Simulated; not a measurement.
Seebeck coefficient (μV/K, mean over directions) of p-type KZnF3 (Pm-3m) against carrier density, PBEsol, rigid bands. Computed gap 3.71 eV; densities at which minority carriers matter at this gap, or further valleys turn the trend, are left out. Conductivity mass 1.27 mₑ (harmonic mean over directions), N_v = 5.8e20 cm⁻³ at 300 K.

| hole density | 300 K | 500 K |
|---|---|---|
| 1e16 cm⁻³ | 1117 | 1159 |
| 1e17 cm⁻³ | 918 | 960 |
| 1e18 cm⁻³ | 720 | 762 |
| 3e18 cm⁻³ | 625 | 667 |
| 1e19 cm⁻³ | [?] | 563 |
| 3e19 cm⁻³ | 427 | [?] |
| 1e20 cm⁻³ | 323 | 365 |
| 3e20 cm⁻³ | 229 | 270 |
| 1e21 cm⁻³ | 127 | 167 |

Q: Fill in the missing entries.

A: 
- 1e19 cm⁻³, 300 K: 521
- 3e19 cm⁻³, 500 K: 469

Rigid bands with a gap fixed in temperature, one relaxation time for all states, no polarons or phonon drag, and whether or not such doping can be reached. Spin-orbit coupling is left out; where it splits the top of the valence band, N_v and the p-type Seebeck coefficient come out somewhat high without it.

Formula and space group known from diffraction (Crystallography Open Database), not checked to be the room-temperature form: KZnF3 (Pm-3m).
